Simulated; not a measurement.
MgSe: response to strain

Consider MgSe in the rock salt structure (space group Fm-3m, No. 225; a = 5.508 Å). Axes: x, y, z lie along the cube axes.

Strains are applied to the cell and any free atomic positions relax; under biaxial strain the out-of-plane vector relaxes too.

The values are results of DFT with PBE, PAW potentials and a 420 eV plane-wave cutoff, without spin-orbit coupling, not measurements.

Notes on the quantities. energy relative to the base: free energy F; pressure: mean of the normal stresses, compression positive.

```json
[
 {"variant": "base", "energy relative to the base": "0 meV/atom", "electron mass": "0.48 mₑ along k, 0.24 mₑ across (at X)", "volume per atom": "20.89 Å³", "pressure": "0.01 GPa", "gap character": "–"},
 {"variant": "biaxial strain −3.00 %, plane normal [001], relaxed out of plane", "energy relative to the base": "+17 meV/atom", "electron mass": "0.46 mₑ along k, 0.25 mₑ across (at X)", "volume per atom": "20.03 Å³", "pressure": "3.12 GPa", "gap character": "indirect, Γ → X"},
 {"variant": "biaxial strain −2.50 %, plane normal [001], relaxed out of plane", "energy relative to the base": "+12 meV/atom", "electron mass": "0.46 mₑ along k, 0.24 mₑ across (at X)", "volume per atom": "20.17 Å³", "pressure": "2.52 GPa", "gap character": "indirect, Γ → X"},
 {"variant": "biaxial strain −2.00 %, plane normal [001], relaxed out of plane", "energy relative to the base": "+7.3 meV/atom", "electron mass": "0.47 mₑ along k, 0.24 mₑ across (at X)", "volume per atom": "20.31 Å³", "pressure": "1.95 GPa", "gap character": "indirect, Γ → X"},
 {"variant": "biaxial strain +0.50 %, plane normal [001], relaxed out of plane", "energy relative to the base": "+0.4 meV/atom", "electron mass": "0.47 mₑ along k, 0.24 mₑ across (at X)", "volume per atom": "21.04 Å³", "pressure": "-0.41 GPa", "gap character": "indirect, Γ → M"},
 {"variant": "biaxial strain +1.00 %, plane normal [001], relaxed out of plane", "energy relative to the base": "+1.6 meV/atom", "electron mass": "0.46 mₑ along k, 0.24 mₑ across (at X)", "volume per atom": "21.19 Å³", "pressure": "-0.79 GPa", "gap character": "indirect, Γ → M"},
 {"variant": "biaxial strain +1.50 %, plane normal [001], relaxed out of plane", "energy relative to the base": "+3.5 meV/atom", "electron mass": "0.45 mₑ along k, 0.24 mₑ across (at X)", "volume per atom": "21.33 Å³", "pressure": "-1.16 GPa", "gap character": "indirect, Γ → M"},
 {"variant": "biaxial strain +2.00 %, plane normal [001], relaxed out of plane", "energy relative to the base": "+6.1 meV/atom", "electron mass": "0.44 mₑ along k, 0.25 mₑ across (at X)", "volume per atom": "21.49 Å³", "pressure": "-1.49 GPa", "gap character": "indirect, Γ → M"},
 {"variant": "biaxial strain +2.50 %, plane normal [001], relaxed out of plane", "energy relative to the base": "+9.4 meV/atom", "electron mass": "0.43 mₑ along k, 0.25 mₑ across (at X)", "volume per atom": "21.64 Å³", "pressure": "-1.81 GPa", "gap character": "indirect, Γ → M"},
 {"variant": "biaxial strain +3.00 %, plane normal [001], relaxed out of plane", "energy relative to the base": "+13 meV/atom", "electron mass": "0.43 mₑ along k, 0.26 mₑ across (at X)", "volume per atom": "21.79 Å³", "pressure": "-2.10 GPa", "gap character": "indirect, Γ → M"}
]
```

Effective masses come from finite differences of ±0.01 Å⁻¹. Along k means along the line from Γ to the band edge. Whether these cells are dynamically stable was not tested. k-point labels follow each cell's own Brillouin zone.
